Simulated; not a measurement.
Uncharged defects in Si (diamond)

Each row is a formation energy against the perfect crystal and the reservoirs in brackets; V_X is an empty X site, X_Y an X atom on a Y site, X_i an atom off the sites. Values in eV.

All numbers come from an electronic-structure code, plane waves with PAW, the program's default PAW set, cutoff 420 eV, 500 eV for r2SCAN. The structures are at rest with PBE, within the held lattices; other levels are single points on them. Neutral cells; Fermi-Dirac smearing of at most 0.10 eV in the solids, energies taken to zero width. The lattices are those relaxed with PBE, so at other levels the solids can be strained, which adds to the spread. Larger cells are relaxed from a start prepared with the learned potential CHGNet till forces fall under 0.03 eV/Å, which some starts already meet. A dispersion term (D3(BJ), or D4 for r2SCAN) was computed beside these levels and is taken off wherever the name lacks it. The PAW files were made for PBE and serve at the other functionals too. Space groups of crystals are read within 0.01 Å. No zero-point or thermal terms. Cells are local rest points, mostly with their start's symmetry. Spin-orbit coupling is left out. The d electrons get no Hubbard U. No search over spin orders was made beyond those shown. No correction for cell size. Fe_i (216 sites; Fe_i amid 10 Si; Fe (bcc)); parallel moments: The state moves with the level: Fe (bcc) has a net moment of 2.6 μB with r2SCAN and 2.2 μB with PBE. Fe_i (64 sites; Fe_i amid 10 Si; Fe (bcc)); parallel moments: The state moves with the level: Fe (bcc) has a net moment of 2.6 μB with r2SCAN and 2.2 μB with PBE. For some rows: mesh and cell size may move defect energies by 0.1 eV or more. For some rows: the cell is small for its defects, so this is an ordered compound on the host's lattice rather than an isolated defect. For some rows a cell is symmetric and got no random move, so less symmetric positions weren't tried.

| system | PBE | r2SCAN |
|---|---|---|
| Fe_i (216 sites; Fe_i amid 10 Si; Fe (bcc)); parallel moments | 1.21 | [?] |
| O_Si + V_Si (216 sites; V_Si amid 4 Si; 2.9 Å apart; O2 (gas)) | 1.02 | 1.46 |
| Fe_i (64 sites; Fe_i amid 10 Si; Fe (bcc)); parallel moments | 1.35 | 1.54 |
| Bi_Si (216 sites; Bi (R-3m)) | 1.64 | 1.63 |
| 6 Si_i + 2 V_Si (216 sites; V_Si amid 4 Si; Si_i amid 4 Si; Si_i amid 5 Si; 1.1 Å apart) | 10.71 | 12.41 |
| Ni_i + 2 V_Si (64 sites; V_Si amid 4 Si; Ni_i amid 6 Si; 1.2 Å apart; Ni (fcc)) | 3.35 | 4.32 |
| Cr_i + 2 V_Si (64 sites; V_Si amid 4 Si; Cr_i amid 6 Si; 1.2 Å apart; Cr (bcc)); parallel moments | 3.97 | [?] |

Some entries are withheld; supply them.


- Fe_i (216 sites; Fe_i amid 10 Si; Fe (bcc)); parallel moments, r2SCAN: 1.43
- Cr_i + 2 V_Si (64 sites; V_Si amid 4 Si; Cr_i amid 6 Si; 1.2 Å apart; Cr (bcc)); parallel moments, r2SCAN: 4.27
